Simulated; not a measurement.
## KBr under a change: biaxial strain −1.25 %, plane normal [111], relaxed out of plane

Start from KBr in the rock salt structure (space group Fm-3m, No. 225; a = 6.705 Å). Axes: x, y, z lie along the cube axes.

Perturbation: compressive biaxial strain of 1.25 % in the plane normal to [111], as in epitaxy on a mismatched substrate; the out-of-plane cell vector and the atoms relax.

All numbers come from Kohn–Sham DFT with the PBE functional, run with PAW and 420 eV plane waves, no SOC. Settings: 9×9×9 k-points, 0.05 eV Fermi–Dirac smearing.

```tsv
quantity	base	changed	shift
volume per atom	37.69 Å³	37.20 Å³	-0.49 Å³
space group	Fm-3m (No. 225)	R-3m (No. 166)	–
energy relative to the base (free energy F)	0 meV/atom	+0.8 meV/atom	+0.8 meV/atom
pressure (mean of the normal stresses, compression positive)	0.00 GPa	0.18 GPa	+0.18 GPa
band gap	4.31 eV	4.32 eV	+0.01 eV
gap character	direct at Γ	direct at Γ	–
electron mass	0.39 mₑ (at Γ)	0.39 mₑ (at Γ)	–
valence-band top at Γ (three highest levels, from the VBM)	0.00, 0.00, 0.00 eV	0.00, 0.00, -0.05 eV	–
out-of-plane strain	–	+1.21 %	–
ratio −ε⊥/ε∥	–	0.97	–
mean in-plane stress (compression positive)	–	+0.3 GPa	–
```

Final structure (turned so that z lies along the plane normal):

```
KBr
1.0
    4.68221     0.00000     0.00000
    2.34111     4.05492     0.00000
    2.34111    -1.35164     3.91828
K Br
1 1
Direct
  0.00000   0.00000   0.00000
  0.00000   0.50000   0.50000
```

Effective masses come from finite differences of ±0.01 Å⁻¹. Stability against distortions was not tested. k-point labels follow each cell's own Brillouin zone.
